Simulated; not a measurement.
For TaSi₂ (model structure, started from the fluorite type, Fm-3m, No. 225, 3 atoms in the cell), PBEsol (PAW) gives:

- lattice parameter a: 5.998 Å
- formation enthalpy: 0.392 eV/atom

What does PBE-D3(BJ) (PAW) give for the same quantities?


- lattice constant a: 5.991 Å (drops by 0.1 %)
- formation enthalpy: 0.419 eV/atom (rises by 0.027 eV/atom)

Changes are worked out from the printed values.

Unless a cell is named, each level is at its own relaxed cell (PBEsol 17.98, PBE-D3(BJ) 17.92 Å³/atom).

Levels without +SOC leave out spin–orbit coupling, which shifts energies and cells of such heavy elements.

The program's density-functional and Hartree–Fock values are scalar-relativistic unless marked +SOC, with PAW data made under PBE.

A model structure was made by putting elements into a prototype or built by hand; it is no filed structure, need not be a known phase, and can be a saddle point held by its symmetry.
